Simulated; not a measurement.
## A computed series for ZnNi3N: response to strain

Base system: ZnNi$_{3}$N in the anti-perovskite structure (space group Pm-3m, No. 221; a = 3.7103 Å; non-magnetic; a cell from a computed database, its experimental status unchecked). Axes: x, y, z lie along the cube axes.

Strains are applied to the cell and any free atomic positions relax; under stress the whole cell relaxes.

Calculations: DFT with PBEsol, PAW potentials and a 420 eV plane-wave cutoff, without spin-orbit coupling.

Notes on the quantities. energy relative to the base: free energy F.

```csv
case,energy relative to the base,shortest interatomic distance
base,0 meV/atom,1.855 Å
uniaxial strain ε_yy = −1.47 %,+2.8 meV/atom,1.828 Å
uniaxial strain ε_yy = +1.19 %,+1.7 meV/atom,1.855 Å
uniaxial strain ε_yy = +2.96 %,+9.8 meV/atom,1.855 Å
"uniaxial stress, 5 GPa tension along x",+2.8 meV/atom,1.847 Å
```

Without a gap, meshes like the base's 13×13×13 leave anisotropic stresses uncertain by several tenths of a GPa, and small strain energies with them. Stability under load was not tested beyond the relaxation. Starting moments died away, wholly or in part, for the base; another magnetic solution may exist. All final runs are without spin polarisation. An odd electron count without spin: ZnNi3N.
